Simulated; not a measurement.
Consider this model of amorphous Al30O49 on fcc Al (111). Atoms 1 to 48 are the crystal's; the lateral cell is the crystal's, and c was relaxed. No test for moments was run.

```
CELL_PARAMETERS angstrom
      8.57429     0.00000     0.00000
      0.00000     9.90074     0.00000
      0.00000     0.00000    21.28271
ATOMIC_POSITIONS crystal
  Al 0.94954 0.07164 0.95027
  Al 0.08605 0.37534 0.99869
  Al 0.94244 0.62865 0.02932
  Al 0.11746 0.85841 0.02802
  Al 0.26541 0.11779 0.00135
  Al 0.41969 0.38251 0.02171
  Al 0.26395 0.61861 0.02170
  Al 0.46790 0.84944 0.02561
  Al 0.60170 0.05840 0.96257
  Al 0.76623 0.33588 0.00525
  Al 0.62076 0.61240 0.02085
  Al 0.79606 0.86943 0.02046
  Al 0.11034 0.04190 0.12023
  Al 0.94563 0.29217 0.11394
  Al 0.11931 0.53555 0.13059
  Al 0.95108 0.78755 0.13692
  Al 0.45009 0.04611 0.11477
  Al 0.27693 0.28888 0.12284
  Al 0.44825 0.54296 0.12850
  Al 0.28195 0.78424 0.13539
  Al 0.77843 0.04640 0.12372
  Al 0.61097 0.28808 0.12219
  Al 0.77770 0.54143 0.13013
  Al 0.62015 0.79580 0.13363
  Al 0.95665 0.96049 0.23299
  Al 0.12007 0.20615 0.22595
  Al 0.95903 0.46328 0.23270
  Al 0.13160 0.71454 0.25376
  Al 0.29561 0.96778 0.22935
  Al 0.45126 0.21466 0.23086
  Al 0.29674 0.46602 0.24041
  Al 0.46498 0.71621 0.24203
  Al 0.61966 0.96749 0.23785
  Al 0.78829 0.21688 0.22794
  Al 0.62232 0.46315 0.23642
  Al 0.79513 0.70313 0.24837
  Al 0.97121 0.12088 0.34075
  Al 0.12989 0.34886 0.32993
  Al 0.03113 0.69170 0.39065
  Al 0.18547 0.91874 0.34607
  Al 0.29067 0.20152 0.40921
  Al 0.51603 0.46377 0.39600
  Al 0.34904 0.67028 0.35987
  Al 0.50987 0.94066 0.42683
  Al 0.63678 0.17043 0.34149
  Al 0.84081 0.42833 0.34677
  Al 0.76660 0.68102 0.45552
  Al 0.78814 0.89566 0.34361
  Al 0.33989 0.67391 0.70879
  Al 0.23655 0.88137 0.88655
  Al 0.63067 0.05040 0.68895
  Al 0.83584 0.27096 0.77455
  Al 0.03856 0.36845 0.65514
  Al 0.40126 0.29656 0.71420
  Al 0.42802 0.13209 0.85919
  Al 0.15029 0.43065 0.79131
  Al 0.03753 0.68197 0.79670
  Al 0.31119 0.69161 0.58385
  Al 0.76226 0.99678 0.82676
  Al 0.68544 0.46511 0.67604
  Al 0.72014 0.76112 0.72995
  Al 0.56007 0.72731 0.83594
  Al 0.08709 0.04709 0.63128
  Al 0.71518 0.76481 0.60224
  Al 0.23227 0.47331 0.47534
  Al 0.56188 0.55346 0.54137
  Al 0.73372 0.05656 0.53841
  Al 0.33511 0.99371 0.69844
  Al 0.09607 0.09842 0.80036
  Al 0.05337 0.78771 0.66609
  Al 0.36677 0.10358 0.54215
  Al 0.02046 0.83595 0.54021
  Al 0.52173 0.26164 0.60379
  Al 0.52057 0.42378 0.82014
  Al 0.81253 0.47169 0.87604
  Al 0.97489 0.54764 0.57104
  Al 0.26991 0.61501 0.90211
  Al 0.01651 0.22426 0.51879
  O  0.72452 0.82503 0.81372
  O  0.67846 0.83400 0.41479
  O  0.23932 0.83426 0.71029
  O  0.76362 0.10234 0.75619
  O  0.41981 0.25836 0.80180
  O  0.96436 0.76114 0.46464
  O  0.20061 0.59823 0.41595
  O  0.59723 0.56415 0.45915
  O  0.47298 0.10721 0.39122
  O  0.63334 0.56657 0.85791
  O  0.41925 0.16024 0.94276
  O  0.04584 0.21746 0.60618
  O  0.90219 0.42522 0.94802
  O  0.53316 0.44316 0.73430
  O  0.37168 0.36278 0.43842
  O  0.16733 0.95905 0.95610
  O  0.61710 0.42451 0.59861
  O  0.67787 0.13083 0.61510
  O  0.78656 0.61973 0.54286
  O  0.34429 0.53637 0.53902
  O  0.60065 0.03864 0.87272
  O  0.52963 0.00749 0.50606
  O  0.18825 0.59809 0.75535
  O  0.96585 0.52204 0.82342
  O  0.31690 0.47718 0.84771
  O  0.03392 0.26962 0.80558
  O  0.51374 0.71233 0.75452
  O  0.29510 0.02629 0.61447
  O  0.93648 0.76849 0.73839
  O  0.59752 0.43944 0.97997
  O  0.71488 0.33607 0.83425
  O  0.11532 0.74345 0.86711
  O  0.05060 0.41372 0.50847
  O  0.76723 0.17356 0.96357
  O  0.14026 0.07616 0.71888
  O  0.40028 0.76814 0.88234
  O  0.09384 0.20289 0.96584
  O  0.73350 0.63502 0.66880
  O  0.66574 0.34336 0.37557
  O  0.34896 0.84541 0.39650
  O  0.86148 0.58047 0.39326
  O  0.20850 0.15096 0.48791
  O  0.69322 0.88371 0.67051
  O  0.26587 0.02651 0.83751
  O  0.80673 0.88882 0.55141
  O  0.85014 0.36306 0.70304
  O  0.94968 0.03507 0.85819
  O  0.19998 0.35919 0.71240
  O  0.52360 0.72202 0.57336
```

Computed with PBE, scalar-relativistic without spin-orbit coupling (plane waves to 420 eV, PAW).

The film was packed at random, melted and quenched on the CHGNet potential while the crystal's atoms were held, annealed with the faces free, and all was then relaxed with DFT. O atoms were pushed apart under 1.9 Å during the dynamics, to hinder bonds among them. The hot cell started wider than the set density and was brought back towards it in steps. It is the lowest in DFT energy of 8 quenches. It is a model cell: composition and starting density were chosen by hand. No dispersion term was used.

Cut-offs for bonds: Al-Al 2.66 Å, Al-O 2.26 Å, O-O 1.58 Å. Two cations that share two anions don't count as bonded, nor two that share one unless they lie closer than Al-Al 2.59 Å.

### Question
Which bonds join crystal and film, and how many per nm² of interface (two interfaces a cell)?

### Answer
Al-O: 44 (25.9 per nm²), Al-Al: 1 (0.6 per nm²).

### Question
Give the coordination and bond lengths of the film's atoms.

### Answer

```yaml
Mean coordination of Al by anions: 3.50 (5 with 2, 10 with 3, 10 with 4, 5 with 5); 9 close contacts or bonds to cations besides
Mean coordination of O: 3.04 (47 with 3, 2 with 4)
Mean Al-O bond: 1.838 Å (spread 0.063 Å)
Mean Al-Al close contact: 2.551 Å (spread 0.064 Å)
Bond angle at Al: mean 107.2°, spread 17.9°
Bond angle at O: mean 116.6°, spread 15.2°
```
